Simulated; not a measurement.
```
CELL_PARAMETERS angstrom
      2.55721     0.00000     0.00000
     -1.27861     2.21461     0.00000
      0.00000     0.00000    18.95077
ATOMIC_POSITIONS crystal
  B  0.00000 0.00000 0.00012
  N  0.00000 0.00000 0.08361
  B  0.66667 0.33333 0.11132
  N  0.66667 0.33333 0.19416
  B  0.33333 0.66667 0.22197
  N  0.33333 0.66667 0.30550
  B  0.66667 0.33333 0.33345
  N  0.66667 0.33333 0.41694
  B  0.33333 0.66667 0.44466
  N  0.33333 0.66667 0.52749
  B  0.00000 0.00000 0.55530
  N  0.00000 0.00000 0.63883
  B  0.33333 0.66667 0.66679
  N  0.33333 0.66667 0.75027
  B  0.00000 0.00000 0.77799
  N  0.00000 0.00000 0.86082
  B  0.66667 0.33333 0.88863
  N  0.66667 0.33333 0.97216
```

Level of theory: PBE (plane waves to 420 eV, PAW). No spin–orbit coupling; PBE gaps are too small against experiment. Its k-point mesh 9×9×2, Fermi–Dirac width 0.01 eV.

Which polytype is this, and how does it compare with the cubic form?

BN 9R (hch), stacking ACBCBABAC, hexagonality 67 %, space group R3m (a stacking that need not occur in nature); +10.5 meV/atom against 3C, layer spacing over a = 0.8234 (ideal 0.8165).
